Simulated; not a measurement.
**A computed series for Rh: response to strain**

Start from Rh in the fcc (Cu type) structure (space group Fm-3m, No. 225; a = 3.832 Å; relaxed with 0.1 eV smearing). Axes: x, y, z lie along the cube axes.

Strains are applied to the cell and any free atomic positions relax; under biaxial strain the out-of-plane vector relaxes too.

Method: plane-wave PAW DFT at the PBE level (unnamed code 420 eV), spin-orbit coupling left out.

Candidates:
(a) biaxial strain −1.00 %, plane normal [001], relaxed out of plane
(b) biaxial strain −3.00 %, plane normal [001], relaxed out of plane
(c) biaxial strain +1.50 %, plane normal [001], relaxed out of plane
(d) biaxial strain −1.50 %, plane normal [001], relaxed out of plane

Notes on the quantities. energy relative to the base: free energy F.

Task: Order them by energy relative to the base, lowest first.

Result: (a) biaxial strain −1.00 %, plane normal [001], relaxed out of plane (+3.9 meV/atom), (c) biaxial strain +1.50 %, plane normal [001], relaxed out of plane (+8.0 meV/atom), (d) biaxial strain −1.50 %, plane normal [001], relaxed out of plane (+8.9 meV/atom), (b) biaxial strain −3.00 %, plane normal [001], relaxed out of plane (+37 meV/atom)

Stability against distortions was not tested. The final runs are not spin-polarised.
